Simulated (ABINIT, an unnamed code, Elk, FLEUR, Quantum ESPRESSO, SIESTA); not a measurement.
## Code comparison for CsCl (Pm-3m, 2 atoms in the cell)

Self-consistent single point.

```
CsCl
1.0
    4.11594     0.00000     0.00000
    0.00000     4.11594     0.00000
    0.00000     0.00000     4.11594
Cs Cl
1 1
Cartesian
  0.00000   0.00000   0.00000
  2.05797   2.05797   2.05797
```

Shared settings, as the unnamed code writes them: kpoints.mp_grid.grid = 4 4 4; magnetization.spin_orbit = true; scf.occupations.method = fermi_dirac; scf.occupations.width = 0.01 eV. Potentials and cutoffs stand in the table.

| code | model | pressure (GPa) | gap on the mesh (eV) | cutoff |
|---|---|---|---|---|
| Quantum ESPRESSO | PBE, spin-orbit coupling, PseudoDojo fully relativistic norm-conserving (PBE) pseudopotentials | 1.08 | 5.229 | 60 Ry |
| unnamed code | PBE with spin-orbit coupling, default PAW files | 1.10 | 5.230 | 420 eV |
| FLEUR | PBE, all-electron FLAPW (FLEUR), scalar-relativistic valence with spin-orbit coupling in second variation | – | 5.325 | Kmax 3.8 1/bohr |
| ABINIT | PBE, spin-orbit coupling, PAW (JTH v2.0 PBE PAW) | 1.05 | 5.214 | 52 Ry |
| SIESTA | GGA PBE with spin-orbit coupling, numerical atomic orbitals DZP, PseudoDojo PBE fully relativistic norm-conserving potentials (rewritten from UPF to PSML) | – | 4.873 | grid 400 Ry |
| Elk | PBE, spin-orbit coupling in second variation, all-electron FP-LAPW, Elk's shipped species files, APW+lo basis with extra local orbitals | – | 5.196 | rgkmax 7.5 |

A dash marks a value that a program does not give, or that is left out as unsure.

Gaps are read on the mesh.

The spread over the programs that give each value: pressure within 0.05 GPa; gap on the mesh within 0.452 eV.

SIESTA uses small atom-centred bases, whose incompleteness enters pressures, forces and empty levels differently from a plane-wave cutoff. FLEUR and Elk treat all electrons, but the usual bases taken here (sphere radii, linearisation, local orbitals, empty states) were not tested for convergence, so the values are no reference for the others. In the gap, SIESTA (by 0.356) lies more than 0.12 eV from the median of the plane-wave programs.

The starting cell comes from a database of computed structures (which also holds hypothetical and non-ambient phases and stackings), without a prior relaxation at this level. Its lattice was rescaled by a random factor within 2.5 % of one.

Keys are those of the unnamed code.
